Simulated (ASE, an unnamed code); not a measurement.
SnTe, cell Sn32Te32, brought to this temperature after a much hotter stage [in the CHGNet run: it was liquid; mean temperature 1179 K (target 1150 K); density 5.28 g/cm³, volume +23 % from the start crystal's], 1150 K. 6 frames were taken from MD with the machine-learned potential CHGNet 0.3.0 in ASE and computed both with PBE, large-core Te (unnamed code) and with the machine-learned potential CHGNet 0.3.0.

```json
{
 "plane_wave_cutoff": "420 eV",
 "k-points": "one point, (1/4, 1/4, 1/4)",
 "Fermi-Dirac width": "0.099 eV",
 "spin": "not polarised; no spin-orbit coupling"
}
```

The cell was prepared with CHGNet: melt: 800 steps of 3.0 fs, 1807 K, NVT (Langevin); cool: 300 steps of 3.0 fs, 1807 to 1222 K, NVT (Langevin); cool: 400 steps of 4.0 fs, 1222 to 1150 K, Langevin with a Berendsen-type barostat every 10 steps; settle: 800 steps of 4.0 fs, 1150 K, Langevin with a Berendsen-type barostat every 10 steps; hold: 300 steps, 1150 K, NVT (Langevin) at the mean cell. Atoms moved only 3.0 Å² (mean square) in the hot stage, so mixing may be incomplete. On the run's last frame a denser k-mesh moved the forces by 0.038 eV/Å rms, the static pressure by 0.02 GPa and the free energy by 1 meV/atom, which is about how far such values are converged. Warnings of the run: datasets by core.

Question: How well does the machine-learned potential reproduce the DFT forces, energies and pressure here?

Answer: 
```
Item                                                      Value
--------------------------------------  -----------------------
rms force component in DFT                            0.66 eV/Å
rms force difference, CHGNet less DFT                0.327 eV/Å
relative force difference                                  50 %
slope of CHGNet against DFT forces                         0.66
rms difference of relative energies                7.3 meV/atom
spread of DFT energies over the frames            12.5 meV/atom
static pressure, CHGNet less DFT                      -1.24 GPa
force difference by element             Sn 0.346, Te 0.307 eV/Å
```
Forces are off by 50 % of their rms size. The potential was trained on another code's PBE and PBE+U relaxation paths of database crystals (MPtrj), so part of the difference is that of settings: a denser k-mesh moves the DFT forces of one frame by 0.038 eV/Å rms and its pressure by 0.02 GPa.
